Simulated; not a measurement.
**Pressure series in La2O3**

Consider La2O3 (space group P-3m1, No. 164; a = 3.940 Å, c = 6.188 Å).

Cell and atoms are relaxed at each pressure.

Levels (PAW): PBE (420 eV, no SOC); r2SCAN (500 eV, without spin-orbit coupling).

The base cell above is that of PBE; each level relaxes its own structures.

| case | band gap, PBE | band gap, r2SCAN |
|---|---|---|
| pressure −2 GPa | 3.82 eV | 4.22 eV |
| pressure −1 GPa | 3.83 eV | ? |
| pressure 0.9 GPa | 3.84 eV | 4.23 eV |
| pressure 2.1 GPa | 3.85 eV | 4.23 eV |
| pressure 4.5 GPa | 3.86 eV | 4.23 eV |
| pressure 9 GPa | 3.87 eV | ? |
| pressure 15 GPa | 3.84 eV | 4.17 eV |
| pressure 22.5 GPa | 3.78 eV | ? |
| pressure 30 GPa | 3.74 eV | ? |

**Question.** What belongs in the blanks?

**Answer.** 
- pressure −1 GPa, band gap, r2SCAN: 4.22 eV
- pressure 9 GPa, band gap, r2SCAN: 4.21 eV
- pressure 22.5 GPa, band gap, r2SCAN: 4.11 eV
- pressure 30 GPa, band gap, r2SCAN: 4.08 eV

PBE lies below r2SCAN in every row, by 0.33 eV to 0.40 eV. They disagree on the order of pressure 9 GPa and pressure −2 GPa and of several more pairs, mostly by a few hundredths of an eV.

Load acts through the strain it causes; cell and atoms are relaxed under it. Whether these cells are dynamically stable was not tested. No other phases were tried under pressure.
